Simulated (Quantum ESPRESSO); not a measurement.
Troubleshooting Quantum ESPRESSO: a failed run on Mg3Sb2 (P-3m1, 5 atoms in the cell). The aim is a self-consistent single point with DFT, LDA (PZ), plane waves, GBRV 1.5 ultrasoft (LDA) pseudopotentials.

Cell that was meant: a = 4.6608 Å, b = 4.6608 Å, c = 7.3846 Å, α = 90.00°, β = 90.00°, γ = 120.00°.

Part of the input:

```fortran
 prefix = 'mg3sb2',
 outdir = './tmp/',
 pseudo_dir = './',
 tprnforce = .true.,
 tstress = .true.,
/
&system
```

Log, with long lists cut:

```
     This program is part of the open-source Quantum ESPRESSO suite
     for quantum simulation of materials; please cite

 %%%%%%%%%%%%%%%%%%%%%%%%%%%%%%%%%%%%%%%%%%%%%%%%%%%%%%%%%%%%%%%%%%%%%%%%%%%%%%
     Error in routine  read_namelists (1):
      bad line in namelist &control: " tprnforce = .true.," (error could be in the previous line)
 %%%%%%%%%%%%%%%%%%%%%%%%%%%%%%%%%%%%%%%%%%%%%%%%%%%%%%%%%%%%%%%%%%%%%%%%%%%%%%

     stopping ...
```

From the messages shown, name the fault and mend the input.

The fault is a keyword that the program does not know. The program does not know a key of this name. To fix it, use the program's own name for the key. The program stopped before any SCF iteration.

An input that runs soundly differs in these lines (not the only fix; some lines may just follow from the change or write a value another way):
```diff
- tprnforce = .true.,
+ tprnfor = .true.,
```

With that input, the run converged in 10 iterations: free energy E − TS -10128.8716 eV; top of the valence band (on the code's own zero) 6.37 eV; gap on the k-point mesh 0.14 eV; pressure -4.22 GPa; largest force (vector length) 0.097 eV/Å (DFT, LDA (PZ), plane waves, GBRV 1.5 ultrasoft (LDA) pseudopotentials).

On the sound input: the starting cell comes from a database of computed structures (which also holds hypothetical and non-ambient phases and stackings), without a prior relaxation at this level. Its lattice was rescaled by a random factor within 2.5 % of one. Spin-orbit coupling is off. With a pressure of about -4 GPa the cell is away from its equilibrium volume at this level.
